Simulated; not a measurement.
# What tensor shear ε_xz = +0.29 % does to Ru

Take Ru in the hcp (Mg type) structure (space group P6_3/mmc, No. 194; a = 2.7219 Å, c = 4.2940 Å; relaxed with 0.1 eV smearing) as the base. Axes: x lies along a and z along c of the hexagonal cell.

One thing is altered: tensor shear ε_xz = +0.29 % (engineering shear γ = 0.0058), atoms relaxed at fixed cell.

Calculations: PBE (plane waves to 420 eV, PAW, scalar-relativistic without spin-orbit coupling). Γ-centred 24×24×14 mesh, Fermi–Dirac width 0.1 eV.

The volume per atom is still 13.78 Å³ and the space group changes from P6_3/mmc (No. 194) to C2/c (No. 15). The shortest interatomic distance shrinks by 0.0064 Å to 2.654 Å and the energy stays essentially unchanged. The band gap remains zero and the stress (xx, yy, zz, yz, xz, xy; compression positive) amounts to (0.0, 0.0, 0.0, 0.0, -1.1, 0.0) GPa.

Final structure:

```
Ru
1.0
    2.72191     0.00000     0.00789
   -1.36096     2.35725    -0.00395
    0.01245     0.00000     4.29398
Ru
2
Direct
  0.66667   0.33333   0.75000
  0.33333   0.66667   0.25000
```

The cells carry an imposed strain or load. No phonon test of stability was made. All final runs are without spin polarisation.

The program is a code for electronic structure.
